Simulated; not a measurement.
Start of a relaxation of (GaSb)6/(InAs)6 zinc blende (001) superlattice on InP:

```yaml
crystal:
  lattice:
    - [4.21475, 0.00000, 0.00000]
    - [0.00000, 4.21475, 0.00000]
    - [0.00000, 0.00000, 38.23171]
  atoms:
    - { symbol: Ga, position: [0.00000, 0.00000, 0.00000] }
    - { symbol: Sb, position: [0.50000, 0.00000, 0.04183] }
    - { symbol: Ga, position: [0.50000, 0.50000, 0.08367] }
    - { symbol: Sb, position: [0.00000, 0.50000, 0.12550] }
    - { symbol: Ga, position: [0.00000, 0.00000, 0.16733] }
    - { symbol: Sb, position: [0.50000, 0.00000, 0.20917] }
    - { symbol: Ga, position: [0.50000, 0.50000, 0.25100] }
    - { symbol: Sb, position: [0.00000, 0.50000, 0.29283] }
    - { symbol: Ga, position: [0.00000, 0.00000, 0.33467] }
    - { symbol: Sb, position: [0.50000, 0.00000, 0.37650] }
    - { symbol: Ga, position: [0.50000, 0.50000, 0.41833] }
    - { symbol: Sb, position: [0.00000, 0.50000, 0.46017] }
    - { symbol: In, position: [0.00000, 0.00000, 0.50183] }
    - { symbol: As, position: [0.50000, 0.00000, 0.54333] }
    - { symbol: In, position: [0.50000, 0.50000, 0.58483] }
    - { symbol: As, position: [0.00000, 0.50000, 0.62633] }
    - { symbol: In, position: [0.00000, 0.00000, 0.66783] }
    - { symbol: As, position: [0.50000, 0.00000, 0.70933] }
    - { symbol: In, position: [0.50000, 0.50000, 0.75083] }
    - { symbol: As, position: [0.00000, 0.50000, 0.79233] }
    - { symbol: In, position: [0.00000, 0.00000, 0.83383] }
    - { symbol: As, position: [0.50000, 0.00000, 0.87533] }
    - { symbol: In, position: [0.50000, 0.50000, 0.91683] }
    - { symbol: As, position: [0.00000, 0.50000, 0.95833] }
```

Computed with PBE (plane waves to 420 eV, PAW). No spin–orbit coupling. Its k-point mesh 7×7×1, Fermi–Dirac width 0.01 eV.

Held fixed: cell quantities a, b, angles; free forces relaxed under 0.02 eV/Å.

Problem. What does it relax into, and how much energy is released?

Solution. The energy falls by 0.318 eV, and the end has space group Pmm2, which the start had and the run cannot lower.

```yaml
crystal:
  lattice:
    - [4.21475, 0.00000, 0.00000]
    - [0.00000, 4.21475, 0.00000]
    - [0.00000, 0.00000, 38.53224]
  atoms:
    - { symbol: Ga, position: [0.00000, 0.00000, 0.99819] }
    - { symbol: Sb, position: [0.50000, 0.00000, 0.03994] }
    - { symbol: Ga, position: [0.50000, 0.50000, 0.08144] }
    - { symbol: Sb, position: [0.00000, 0.50000, 0.12311] }
    - { symbol: Ga, position: [0.00000, 0.00000, 0.16472] }
    - { symbol: Sb, position: [0.50000, 0.00000, 0.20638] }
    - { symbol: Ga, position: [0.50000, 0.50000, 0.24803] }
    - { symbol: Sb, position: [0.00000, 0.50000, 0.28967] }
    - { symbol: Ga, position: [0.00000, 0.00000, 0.33138] }
    - { symbol: Sb, position: [0.50000, 0.00000, 0.37299] }
    - { symbol: Ga, position: [0.50000, 0.50000, 0.41482] }
    - { symbol: Sb, position: [0.00000, 0.50000, 0.45596] }
    - { symbol: In, position: [0.00000, 0.00000, 0.50392] }
    - { symbol: As, position: [0.50000, 0.00000, 0.54539] }
    - { symbol: In, position: [0.50000, 0.50000, 0.58725] }
    - { symbol: As, position: [0.00000, 0.50000, 0.62880] }
    - { symbol: In, position: [0.00000, 0.00000, 0.67053] }
    - { symbol: As, position: [0.50000, 0.00000, 0.71210] }
    - { symbol: In, position: [0.50000, 0.50000, 0.75378] }
    - { symbol: As, position: [0.00000, 0.50000, 0.79538] }
    - { symbol: In, position: [0.00000, 0.00000, 0.83702] }
    - { symbol: As, position: [0.50000, 0.00000, 0.87866] }
    - { symbol: In, position: [0.50000, 0.50000, 0.92024] }
    - { symbol: As, position: [0.00000, 0.50000, 0.96228] }
```
